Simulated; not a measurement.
Starting structure for the (10-11) surface of alpha quartz in its 1x1 cell (cut with top plane 2 O + Si, bottom plane 2 O + Si), relaxed from an ideal cut (the real face may reconstruct), outermost plane spacing 0.21 Å in the ideal cut (one of several cuts of this face), with 1 Si a cell over the bulk's ratio.

```yaml
crystal:
  lattice:
    - [5.02113, 0.00000, 0.00000]
    - [-2.51056, 7.01880, 0.00000]
    - [0.00000, 0.00000, 28.00000]
  atoms:
    - { symbol: Si, position: [0.56753, 0.61167, 0.29397] }
    - { symbol: O, position: [0.47789, 0.38239, 0.30159] }
    - { symbol: O, position: [0.90556, 0.71441, 0.30201] }
    - { symbol: Si, position: [0.57930, 0.20539, 0.31714] }
    - { symbol: O, position: [0.39654, 0.69637, 0.33227] }
    - { symbol: O, position: [0.30089, 0.02839, 0.33269] }
    - { symbol: Si, position: [0.16125, 0.79911, 0.34031] }
    - { symbol: O, position: [0.80040, 0.27090, 0.36154] }
    - { symbol: O, position: [0.04298, 0.75605, 0.39465] }
    - { symbol: Si, position: [0.87562, 0.22784, 0.41588] }
    - { symbol: O, position: [0.78598, 0.99856, 0.42350] }
    - { symbol: O, position: [0.21364, 0.33058, 0.42391] }
    - { symbol: Si, position: [0.88739, 0.82156, 0.43905] }
    - { symbol: O, position: [0.70462, 0.31254, 0.45418] }
    - { symbol: O, position: [0.60897, 0.64456, 0.45460] }
    - { symbol: Si, position: [0.46933, 0.41528, 0.46222] }
    - { symbol: O, position: [0.10849, 0.88707, 0.48344] }
    - { symbol: O, position: [0.35107, 0.37222, 0.51656] }
    - { symbol: Si, position: [0.18370, 0.84401, 0.53778] }
    - { symbol: O, position: [0.09406, 0.61473, 0.54540] }
    - { symbol: O, position: [0.52173, 0.94675, 0.54582] }
    - { symbol: Si, position: [0.19547, 0.43773, 0.56095] }
    - { symbol: O, position: [0.01271, 0.92871, 0.57609] }
    - { symbol: O, position: [0.91706, 0.26073, 0.57650] }
    - { symbol: Si, position: [0.77742, 0.03145, 0.58412] }
    - { symbol: O, position: [0.41657, 0.50324, 0.60535] }
    - { symbol: O, position: [0.65915, 0.98840, 0.63846] }
    - { symbol: Si, position: [0.49179, 0.46019, 0.65969] }
    - { symbol: O, position: [0.40215, 0.23090, 0.66731] }
    - { symbol: O, position: [0.82981, 0.56292, 0.66773] }
    - { symbol: Si, position: [0.50356, 0.05390, 0.68286] }
    - { symbol: O, position: [0.32079, 0.54488, 0.69799] }
    - { symbol: O, position: [0.22515, 0.87690, 0.69841] }
    - { symbol: Si, position: [0.08551, 0.64762, 0.70603] }
```

All values below come from PBE (plane waves to 420 eV, PAW).

Set-up: 34 atoms, O22Si12, 11.5 Å thick at the start; mesh 6x4x1; 0.025 eV smearing; dipole correction on; all atoms relaxed; no symmetry held; no spin, no spin-orbit, no U.

Question: Which atoms move most when this structure relaxes, how far, and what energy is gained?

Answer: the energy falls by 1.17 eV. Moves over a fifth of the largest (Å, atoms counted from 1):

| atom | Δx | Δy | Δz |
|---|---|---|---|
| Si4 | -0.51 | 0.30 | 0.47 |
| Si31 | -0.51 | -0.30 | -0.47 |
| Si1 | -0.01 | 0.35 | -0.26 |
| Si34 | -0.01 | -0.35 | 0.26 |
| O5 | 0.18 | 0.30 | 0.09 |
| O30 | 0.18 | -0.30 | -0.09 |
| O2 | -0.17 | 0.18 | 0.02 |
| O33 | -0.17 | -0.18 | -0.02 |
| O3 | 0.13 | -0.09 | 0.12 |
| O6 | -0.17 | 0.08 | 0.04 |
| O9 | 0.13 | 0.10 | 0.11 |
| O26 | 0.13 | -0.10 | -0.11 |
| O29 | -0.17 | -0.08 | -0.04 |
| O32 | 0.13 | 0.09 | -0.12 |
| O12 | 0.12 | 0.01 | -0.14 |
| O23 | 0.12 | -0.01 | 0.14 |
| O14 | 0.10 | 0.11 | 0.01 |
| O21 | 0.10 | -0.11 | -0.01 |

Path of the relaxation:

```
step  E − E_final (eV)  largest force component (eV/Å)
----  ----------------  ------------------------------
1                1.166                           0.626
3                0.855                           0.500
6                0.632                           0.306
8                0.430                           0.591
12               0.114                           0.199
14               0.038                           0.238
18               0.001                           0.044
20               0.000                           0.017
```
